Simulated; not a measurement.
Band structure of NiSb (P1, 4 atoms in the cell).

```yaml
crystal:
  lattice:
    - [3.92967, 0.00000, 0.00000]
    - [-1.96484, 3.40319, 0.00000]
    - [0.00000, 0.00000, 5.11619]
  atoms:
    - { symbol: Ni, position: [0.99389, 0.99685, 0.00155] }
    - { symbol: Ni, position: [0.99827, 0.00155, 0.50396] }
    - { symbol: Sb, position: [0.34159, 0.66761, 0.24963] }
    - { symbol: Sb, position: [0.66625, 0.33399, 0.74485] }
```

Level of theory: PBE (plane waves, PAW).

Settings: basis.ecutwfc = 30.9 Ry; kpoints.mp_grid.grid = 5 5 4; hamiltonian.xc = pbe; hamiltonian.pseudopotentials = {kind: paw} (the program's default PAW files); scf.occupations.method = gaussian; scf.occupations.width = 0.02 Ry; kpoints.band_path.npoints = 8.

The starting cell comes from a database of computed structures (which also holds hypothetical and non-ambient phases and stackings), without a prior relaxation at this level. Its atoms were displaced at random from the sites of space group no. 194. Spin-orbit coupling is off. Spin polarisation is off.

Levels in eV from the Fermi level, bands 30 to 37:
| point | 30 | 31 | 32 | 33 | 34 | 35 | 36 | 37 |
|---|---|---|---|---|---|---|---|---|
| Γ | -1.34 | -0.04 | 0.49 | 0.65 | 2.44 | 2.52 | 3.13 | 4.05 |
| M | -1.87 | -1.62 | -1.42 | -1.33 | -0.36 | 1.18 | 3.44 | 3.97 |
| K | -1.63 | -1.38 | -1.37 | -0.65 | -0.58 | 0.65 | 0.67 | 2.85 |
| A | -2.08 | 0.24 | 0.28 | 2.05 | 2.08 | 2.08 | 2.10 | 5.20 |
| L | -1.91 | -1.85 | -1.82 | 0.13 | 0.22 | 1.66 | 1.69 | 5.24 |
| H | -2.02 | -1.44 | -1.42 | -1.31 | -1.29 | 4.27 | 4.29 | 7.37 |

Bands cross the Fermi level along this path, so the cell is metallic at this level.

Keys are those of the program.
